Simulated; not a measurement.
Base system: Sr in the fcc (Cu type) structure (space group Fm-3m, No. 225; a = 6.100 Å).

Structures relaxed with DFT with r2SCAN, PAW potentials and a 500 eV plane-wave cutoff, spin-orbit coupling left out.

Base:

Simulated powder pattern, Mo Kα, λ = 0.71073 Å (kinematic, ideal powder, no thermal factors, no anomalous dispersion; the 10 strongest lines at most, above 2 %, up to 2θ = 40°):

```
2θ (°)  I/Imax (%)    hkl
------  ----------  -----
11.58          100  (111)
13.38           53  (200)
18.97           43  (220)
22.28           54  (311)
23.29           16  (222)
26.95          7.7  (400)
29.42           24  (331)
30.20           22  (420)
33.17           16  (422)
35.24           18  (511)
```

After one change:

Simulated powder pattern, Mo Kα, λ = 0.71073 Å (kinematic, ideal powder, no thermal factors, no anomalous dispersion; the 10 strongest lines at most, above 2 %, up to 2θ = 40°):

```
2θ (°)  I/Imax (%)
------  ----------
11.21          100
12.95           53
18.36           43
21.56           55
22.53           16
28.46           24
29.22           22
32.08           17
34.08           18
38.98           18
```

Problem. Name the change that was made.
(A) pressure 1.5 GPa
(B) pressure −1 GPa
(C) pressure 0.7 GPa
(D) pressure 0.3 GPa

Solution. B, pressure −1 GPa. Its volume per atom is 62.53 Å³ against 56.74 Å³, and its space group is Fm-3m (No. 225).

Load acts through the strain it causes; cell and atoms are relaxed under it. Stability against distortions was not tested.
